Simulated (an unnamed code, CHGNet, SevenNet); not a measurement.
## SiS2 (I-42d, No. 122, 6 atoms in the cell; start COD 1528804; the formula has other measured phases): properties by level of theory

```tsv
level (code)	equilibrium lattice constant a (Å)	c axis length (Å)
CHGNet-r²SCAN	5.539	8.874
SevenNet-0	5.653	8.718
SevenNet-l3i5	5.678	8.676
PBE-D3(BJ) (unnamed code)	5.398	8.762
r²SCAN+rVV10 (unnamed code)	5.461	8.728
```

Caveats: the relaxation could not lower the start's symmetry, so the cell can be a saddle point above a distorted one (CHGNet-r²SCAN, SevenNet-0, SevenNet-l3i5, PBE-D3(BJ)). The unnamed code's density-functional and Hartree–Fock values are scalar-relativistic unless marked +SOC, with PAW data made under PBE.

The computed numbers hold no vibrational or temperature effects.

The unnamed code is a first-principles code.
